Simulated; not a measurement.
A 49-atom cell of S interstitial in hcp Ti, charge 0, off equilibrium (a step of a relaxation). The numbers are results of PBE, PAW (plane waves to 420 eV), not measurements. 4×4×4 shifted k-points, no spin polarisation. The relaxation began from host sites. No random moves were made, so the site's symmetry is held. Other starts of this defect can end lower.

```
49
Lattice="8.816 0.000 0.000 0.000 10.180 0.000 0.000 0.000 9.303" Properties=species:S:1:pos:R:3 pbc="T T T"
Ti    -0.022     1.718     1.194
Ti     0.002     3.401     3.487
Ti     1.436     0.868     3.518
Ti     1.466     4.259     1.167
Ti    -0.031     1.717     5.794
Ti    -0.015     3.411     8.132
Ti     1.352     0.916     7.998
Ti     1.464     4.243     5.810
Ti    -0.015     6.769     1.172
Ti    -0.031     8.462     3.509
Ti     1.464     5.937     3.493
Ti     1.352     9.264     1.305
Ti     0.002     6.779     5.816
Ti    -0.022     8.462     8.109
Ti     1.466     5.921     8.136
Ti     1.436     9.311     5.785
Ti     2.939     1.833     1.304
Ti     2.939     3.431     3.502
Ti     4.442     0.868     3.518
Ti     4.411     4.259     1.167
Ti     2.939     1.737     5.785
Ti     2.939     3.421     8.106
Ti     4.525     0.916     7.998
Ti     4.413     4.243     5.810
Ti     2.939     6.758     1.197
Ti     2.939     8.443     3.518
Ti     4.413     5.937     3.493
Ti     4.525     9.264     1.305
Ti     2.939     6.749     5.801
Ti     2.939     8.347     7.999
Ti     4.411     5.921     8.136
Ti     4.442     9.311     5.785
Ti     5.899     1.718     1.194
Ti     5.875     3.401     3.487
Ti     7.347     0.839     3.490
Ti     7.347     4.242     1.166
Ti     5.908     1.717     5.794
Ti     5.893     3.411     8.132
Ti     7.347     0.862     8.134
Ti     7.347     4.242     5.809
Ti     5.893     6.769     1.172
Ti     5.908     8.462     3.509
Ti     7.347     5.938     3.494
Ti     7.347     9.318     1.169
Ti     5.875     6.779     5.816
Ti     5.899     8.462     8.109
Ti     7.347     5.938     8.137
Ti     7.347     9.341     5.813
S      2.939     0.000     0.000
```

Question: Which atoms (counted from 1) feel the largest forces, and how much energy is released by the end of this relaxation?

Answer: 
```
atom     Fx     Fy     Fz  size (eV/Å)
----  -----  -----  -----  -----------
Ti7   -0.16   0.11  -0.42         0.46
Ti12  -0.16  -0.11   0.42         0.46
Ti28   0.16  -0.11   0.42         0.46
Ti23   0.16   0.11  -0.42         0.46
Ti17   0.00   0.19   0.41         0.45
Ti30   0.00  -0.19  -0.41         0.45
```
Relaxation lowers the energy by 0.18 eV.
